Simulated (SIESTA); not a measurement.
# Several settings converged on a (001) slab of Li2ZrN2 (cut from a parent of space group no. 164; 5 atoms in the cell)

```xyz
5
Lattice="3.2881 0.0000 0.0000 -1.6441 2.8476 0.0000 0.0000 0.0000 18.1810" Properties=species:S:1:pos:R:3 pbc="T T T"
Li     1.6441     0.9492    11.1810
Li     0.0000     1.8984     7.0000
Zr     0.0000     0.0000     9.0905
N      1.6441     0.9492     7.8746
N      0.0000     1.8984    10.3064
```

Base method: GGA PBEsol, numerical atomic orbitals DZP, PseudoDojo PBEsol standard norm-conserving potentials (rewritten from UPF to PSML) (SIESTA).

Base settings: XC.functional = GGA; XC.authors = PBEsol; potentials = PseudoDojo PBEsol standard; PAO.BasisSize = DZP; PAO.EnergyShift = 0.01 Ry; MeshCutoff = 300 Ry; kgrid.MonkhorstPack = 8 8 1; OccupationFunction = FD; ElectronicTemperature = 232.09 K; PAO.Polarization.NonPerturbative = true.

Core times come from one kind of shared machine, to one figure; runs under 30 s give none.

**The k-point mesh**

Only quantities that move along the ladder and can be compared are tabulated.

| kgrid.MonkhorstPack | free energy less the last step's (meV/atom) | largest difference of a force vector from the last step's (eV/Å) | gap on the mesh (eV) |
|---|---|---|---|
| 2 2 1 | 203.01 | 0.242 | 1.060 |
| 3 3 1 | 44.88 | 0.063 | 1.138 |
| 4 4 1 | 11.59 | 0.033 | 1.233 |
| 5 5 1 | 4.04 | 0.012 | 1.248 |
| 6 6 1 | 1.51 | 0.005 | 1.250 |
| 7 7 1 | 0.57 | 0.002 | 1.253 |
| 8 8 1 | 0.21 | 0.001 | 1.255 |
| 10 10 1 | 0.04 | 0.000 | 1.255 |
| 11 11 1 | 0.01 | 0.000 | 1.255 |
| 13 13 1 | 0.00 | 0.000 | 1.256 |
| 16 16 1 | 0.00 | 0.000 | 1.256 |
| 18 18 1 | 0.00 | 0.000 | 1.256 |
| 22 22 1 | 0.00 | 0.000 | 1.256 |

Coarsest kgrid.MonkhorstPack that holds the free energy within 1 meV/atom of the last step, with all finer ones: 7 7 1; the step before is off by 1.5 meV/atom.

Coarsest kgrid.MonkhorstPack that holds the forces within 0.02 eV/Å of the last step, with all finer ones: 5 5 1; the step before is off by 0.033 eV/Å.

**The depth of the slab**

The mesh stays at the base's, so the ladder's end is converged at best in this setting alone.

Only quantities that move along the ladder and can be compared are tabulated; forces are left out, as grid noise moves with the cell.

```tsv
atoms	gap on the mesh (eV)	core time / last (rough)
5	1.255	–
10	1.516	0.3
15	1.559	0.4
20	1.567	0.5
25	1.567	1
```

Smallest size that holds the gap on the mesh within 0.02 eV of the last step, with all finer ones: 15, at about 0.4 of the last step's time; the step before is off by 0.051 eV.

On the base run: the starting cell comes from a database of computed structures (which also holds hypothetical and non-ambient phases and stackings), without a prior relaxation at this level. The slab is cut from that crystal, and its faces are unrelaxed. Its lattice was rescaled by up to half a per cent. Spin polarisation is off, though cut faces can carry moments; a gap of a slab can lie between surface states. Values carry the incompleteness of an atom-centred basis.
